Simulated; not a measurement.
S on the P site (broken-bond start) in zinc-blende AlP

Method: PBE, PAW (plane waves to 420 eV). A 2×2×2 supercell of 64 sites was used; the energies come from a 2×2×2 shifted sampling of its zone. Sites at the start: the P site; started 0.95 Å off site, one bond broken. Finite-size correction: monopole term and site-potential alignment. Dielectric constants: PBE linear response of the host. Host gap at this level: 1.63 eV. These values are not converged in cell size to better than tenths of an eV. The semilocal functional narrows the gap, so deep levels can fall outside it. Spin–orbit coupling is left out. Each state is the lowest found from its start.

```
charge         moment (μB)  largest move off a lattice site (Å)  image correction with alignment (eV)
------  ------------------  -----------------------------------  ------------------------------------
+1      not spin-polarised                                 0.07                                  0.17
0*                     1.0                                 0.09                                     –
−1*     not spin-polarised                                 0.10                                     –
```

* At this level the carrier isn't localised at the defect: at charge 0 electrons occupy the conduction band; at charge −1 electrons occupy the conduction band. Such a state is shallow or no state of the defect, and this cell gives it no level.

No other site or start that was run ended lower by more than 0.1 eV.

Flagged in the runs: a doubtful potential alignment.
